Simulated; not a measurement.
Base system: KTaO3 in the cubic perovskite structure (space group Pm-3m, No. 221).

Space group Pm-3m (No. 221); a = b = c = 3.985 Å, α = β = γ = 90.00°

```tsv
atom	site	symmetry	x	y	z
K	1a	m-3m	0.0000	0.0000	0.0000
Ta	1b	m-3m	0.5000	0.5000	0.5000
O	3c	4/mm.m	0.0000	0.5000	0.5000
```

Level of theory: DFT with PBEsol, PAW potentials and a 420 eV plane-wave cutoff, without spin-orbit coupling.

For the base:

| Quantity | Result |
|---|---|
| Smallest direct gap | 2.75 eV |

Modification: every lattice vector is shortened by 0.60 %; the atoms relax in the strained cell.

Q: Predict the new smallest direct gap and mean gap deformation potential ΔEg/Δln V of the fundamental gap (indirect, R to Γ).

A: The smallest direct gap increases by 0.027 eV to 2.77 eV; the mean gap deformation potential ΔEg/Δln V of the fundamental gap, which rises from 2.136 to 2.174 eV, comes out as -2.1 eV.

Spin-orbit coupling, missing from the scalar runs, can matter with Ta. Stability against distortions was not tested.
